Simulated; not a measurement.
Start from Ge (space group Im-3m, No. 229; a = 7.005 Å; a model cell with Ge on the d sites: a sodalite-type framework, not bcc, with six atoms per primitive cell, each bonded to four others at 2.48 Å; its experimental status unchecked). Axes: x, y, z lie along the cube axes.

Method: PBEsol, no spin-orbit coupling.

It is then changed as follows: every lattice vector is stretched by 1.45 %, atoms relaxed at fixed cell.

Problem. Predict the stress tensor and what it implies for the stiffness.

Solution. Stress of the strained cell less that of the base (GPa, compression positive):
```
   -2.0     0.0     0.0
    0.0    -2.0     0.0
    0.0     0.0    -2.0
```

Then B = −ΔP/(ΔV/V₀) with ΔV/V₀ = 0.0441 gives secant stiffness values (nonlinear terms included at this strain): B ≈ 45 GPa.

As a check, the harmonic strain energy −½ V₀ Δσ:ε is 7.7 meV/atom; the computed energy rise is 8.1 meV/atom.

Whether these cells are dynamically stable was not tested. This is not the structure that Ge has at room temperature and ambient pressure.
